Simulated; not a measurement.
A set of related cells and their Bader charge of B.

Cell A: a supercell of 64 sites of MgO (rock salt, Fm-3m) with B on a Mg site (6 O at 2.10 Å); an odd number of electrons; spin state with PBE: net moment 1.0 μB a cell, k-point mesh 3×3×3.
```
CELL_PARAMETERS angstrom
      8.50872     0.00000     0.00000
      0.00000     8.50872     0.00000
      0.00000     0.00000     8.50872
ATOMIC_POSITIONS crystal
  Mg 0.00000 0.00000 0.00000
  Mg 0.00000 0.25028 0.25028
  Mg 0.25028 0.00000 0.25028
  Mg 0.25028 0.25028 0.00000
  O  0.25014 0.00000 0.00000
  O  0.25042 0.25042 0.25042
  O  0.00000 0.00000 0.25014
  O  0.00000 0.25014 0.00000
  Mg 0.00000 0.00000 0.50000
  Mg 0.00000 0.25028 0.74972
  Mg 0.25028 0.00000 0.74972
  Mg 0.25202 0.25202 0.50000
  O  0.25084 0.00000 0.50000
  O  0.25042 0.25042 0.74958
  O  0.00000 0.00000 0.74986
  O  0.00000 0.25084 0.50000
  Mg 0.00000 0.50000 0.00000
  Mg 0.00000 0.74972 0.25028
  Mg 0.25202 0.50000 0.25202
  Mg 0.25028 0.74972 0.00000
  O  0.25084 0.50000 0.00000
  O  0.25042 0.74958 0.25042
  O  0.00000 0.50000 0.25084
  O  0.00000 0.74986 0.00000
  Mg 0.00000 0.50000 0.50000
  Mg 0.00000 0.74972 0.74972
  Mg 0.25202 0.50000 0.74798
  Mg 0.25202 0.74798 0.50000
  O  0.25281 0.50000 0.50000
  O  0.25042 0.74958 0.74958
  O  0.00000 0.50000 0.74916
  O  0.00000 0.74916 0.50000
  Mg 0.50000 0.00000 0.00000
  Mg 0.50000 0.25202 0.25202
  Mg 0.74972 0.00000 0.25028
  Mg 0.74972 0.25028 0.00000
  O  0.74986 0.00000 0.00000
  O  0.74958 0.25042 0.25042
  O  0.50000 0.00000 0.25084
  O  0.50000 0.25084 0.00000
  Mg 0.50000 0.00000 0.50000
  Mg 0.50000 0.25202 0.74798
  Mg 0.74972 0.00000 0.74972
  Mg 0.74798 0.25202 0.50000
  O  0.74916 0.00000 0.50000
  O  0.74958 0.25042 0.74958
  O  0.50000 0.00000 0.74916
  O  0.50000 0.25281 0.50000
  Mg 0.50000 0.50000 0.00000
  Mg 0.50000 0.74798 0.25202
  Mg 0.74798 0.50000 0.25202
  Mg 0.74972 0.74972 0.00000
  O  0.74916 0.50000 0.00000
  O  0.74958 0.74958 0.25042
  O  0.50000 0.50000 0.25281
  O  0.50000 0.74916 0.00000
  B  0.50000 0.50000 0.50000
  Mg 0.50000 0.74798 0.74798
  Mg 0.74798 0.50000 0.74798
  Mg 0.74798 0.74798 0.50000
  O  0.74718 0.50000 0.50000
  O  0.74958 0.74958 0.74958
  O  0.50000 0.50000 0.74719
  O  0.50000 0.74719 0.50000
```

Cell B: a supercell of 64 sites of MgO (rock salt, Fm-3m) with B off the lattice sites (1 O at 1.28 Å); an odd number of electrons; spin state with PBE: net moment 1.0 μB a cell, k-point mesh 3×3×3.
```
CELL_PARAMETERS angstrom
      8.50872     0.00000     0.00000
      0.00000     8.50872     0.00000
      0.00000     0.00000     8.50872
ATOMIC_POSITIONS crystal
  Mg 0.99572 0.99607 0.99596
  Mg 0.97408 0.24586 0.24579
  Mg 0.24503 0.97850 0.23805
  Mg 0.24508 0.23826 0.97853
  O  0.24572 0.98771 0.98759
  O  0.32153 0.31369 0.31330
  O  0.99112 0.99120 0.24595
  O  0.99121 0.24608 0.99118
  Mg 0.99655 0.99825 0.49573
  Mg 0.99189 0.24775 0.74808
  Mg 0.24669 0.99238 0.74558
  Mg 0.24389 0.25001 0.51959
  O  0.24678 0.00083 0.49499
  O  0.24652 0.24701 0.74883
  O  0.99665 0.99699 0.74597
  O  0.99450 0.24879 0.50209
  Mg 0.99654 0.49586 0.99813
  Mg 0.99186 0.74817 0.24762
  Mg 0.24387 0.51974 0.24976
  Mg 0.24667 0.74570 0.99222
  O  0.24677 0.49511 0.00067
  O  0.24648 0.74891 0.24687
  O  0.99448 0.50219 0.24865
  O  0.99665 0.74610 0.99684
  Mg 0.99702 0.49976 0.49961
  Mg 0.99569 0.74743 0.74731
  Mg 0.24697 0.50209 0.74986
  Mg 0.24699 0.74997 0.50198
  O  0.24286 0.50964 0.50956
  O  0.24672 0.74805 0.74793
  O  0.99649 0.49816 0.74959
  O  0.99649 0.74971 0.49804
  Mg 0.49647 0.99544 0.99532
  Mg 0.51916 0.24163 0.24153
  Mg 0.74733 0.99224 0.24733
  Mg 0.74734 0.24744 0.99216
  O  0.74616 0.99679 0.99666
  O  0.74666 0.24724 0.24710
  O  0.49926 0.99637 0.24683
  O  0.49922 0.24694 0.99629
  Mg 0.49804 0.00022 0.49848
  Mg 0.50223 0.24797 0.74942
  Mg 0.74691 0.99636 0.74680
  Mg 0.74750 0.24836 0.50388
  O  0.74804 0.99737 0.49739
  O  0.74817 0.24758 0.74968
  O  0.49687 0.99655 0.74801
  O  0.50928 0.24477 0.51183
  Mg 0.49807 0.49863 0.00009
  Mg 0.50226 0.74955 0.24787
  Mg 0.74751 0.50399 0.24822
  Mg 0.74693 0.74694 0.99624
  O  0.74805 0.49749 0.99723
  O  0.74818 0.74977 0.24745
  O  0.50937 0.51204 0.24463
  O  0.49685 0.74812 0.99640
  Mg 0.49579 0.49565 0.49551
  Mg 0.49797 0.74717 0.74704
  Mg 0.74666 0.49901 0.74815
  Mg 0.74665 0.74829 0.49889
  O  0.74806 0.49904 0.49893
  O  0.74694 0.74777 0.74765
  O  0.49691 0.49840 0.74992
  O  0.49690 0.75003 0.49828
  B  0.22281 0.23268 0.23289
```

Cell C: a supercell of 64 sites of MgO (rock salt, Fm-3m) with B on an O site (6 Mg at 2.23 Å); an odd number of electrons; spin state with PBE: net moment 3.0 μB a cell, k-point mesh 3×3×3.
```
CELL_PARAMETERS angstrom
      8.50872     0.00000     0.00000
      0.00000     8.50872     0.00000
      0.00000     0.00000     8.50872
ATOMIC_POSITIONS crystal
  Mg 0.99955 0.00000 0.00000
  Mg 0.00020 0.25020 0.25020
  Mg 0.25000 0.00000 0.24716
  Mg 0.25000 0.24716 0.00000
  O  0.25000 0.00000 0.00000
  O  0.25000 0.24681 0.24681
  O  0.99991 0.00000 0.24991
  O  0.99991 0.24991 0.00000
  Mg 0.99716 0.00000 0.50000
  Mg 0.00020 0.25020 0.74980
  Mg 0.25000 0.00000 0.75284
  Mg 0.25000 0.23756 0.50000
  O  0.25000 0.00000 0.50000
  O  0.25000 0.24681 0.75319
  O  0.99991 0.00000 0.75009
  O  0.99681 0.24681 0.50000
  Mg 0.99716 0.50000 0.00000
  Mg 0.00020 0.74980 0.25020
  Mg 0.25000 0.50000 0.23756
  Mg 0.25000 0.75284 0.00000
  O  0.25000 0.50000 0.00000
  O  0.25000 0.75319 0.24681
  O  0.99681 0.50000 0.24681
  O  0.99991 0.75009 0.00000
  Mg 0.98756 0.50000 0.50000
  Mg 0.00020 0.74980 0.74980
  Mg 0.25000 0.50000 0.76244
  Mg 0.25000 0.76244 0.50000
  B  0.25000 0.50000 0.50000
  O  0.25000 0.75319 0.75319
  O  0.99681 0.50000 0.75319
  O  0.99681 0.75319 0.50000
  Mg 0.50045 0.00000 0.00000
  Mg 0.49980 0.25020 0.25020
  Mg 0.75000 0.00000 0.24955
  Mg 0.75000 0.24955 0.00000
  O  0.75000 0.00000 0.00000
  O  0.75000 0.24991 0.24991
  O  0.50009 0.00000 0.24991
  O  0.50009 0.24991 0.00000
  Mg 0.50284 0.00000 0.50000
  Mg 0.49980 0.25020 0.74980
  Mg 0.75000 0.00000 0.75045
  Mg 0.75000 0.24716 0.50000
  O  0.75000 0.00000 0.50000
  O  0.75000 0.24991 0.75009
  O  0.50009 0.00000 0.75009
  O  0.50319 0.24681 0.50000
  Mg 0.50284 0.50000 0.00000
  Mg 0.49980 0.74980 0.25020
  Mg 0.75000 0.50000 0.24716
  Mg 0.75000 0.75045 0.00000
  O  0.75000 0.50000 0.00000
  O  0.75000 0.75009 0.24991
  O  0.50319 0.50000 0.24681
  O  0.50009 0.75009 0.00000
  Mg 0.51244 0.50000 0.50000
  Mg 0.49980 0.74980 0.74980
  Mg 0.75000 0.50000 0.75284
  Mg 0.75000 0.75284 0.50000
  O  0.75000 0.50000 0.50000
  O  0.75000 0.75009 0.75009
  O  0.50319 0.50000 0.75319
  O  0.50319 0.75319 0.50000
```

Plane-wave PAW calculations with the program, its PAW set soft_1, cutoff 420 eV. The structures are at rest with PBE, within the held lattices. Neutral cells; Fermi-Dirac smearing of at most 0.05 eV in the solids, energies taken to zero width. Larger cells are relaxed from a start prepared with the learned potential CHGNet, on a coarser mesh till forces fall under 0.03 eV/Å, which some starts already meet. In cells A and C symmetry (Pm-3m) keeps B at the exact centre of its site; moves off the centre, likely for so small an atom on a Mg site, were not tried and would change its charge. No structure search was made; lower ones may exist. Spin states are those reached from the starting moments, not proven ground states. No correction for cell size. A dispersion term ran beside these levels; it doesn't touch the electrons. Electrons of density maxima off the nuclei are shared among the atoms. Mean over the atoms, with the range where they differ; positive means electrons lost.

Problem. Predict the Bader charge of B (e) of each cell with PBE.

Solution. 
```json
[
 {"cell": "A", "PBE": "0.92"},
 {"cell": "B", "PBE": "-0.04"},
 {"cell": "C", "PBE": "-1.65"}
]
```

With PBE the value is lowest for C and highest for A.
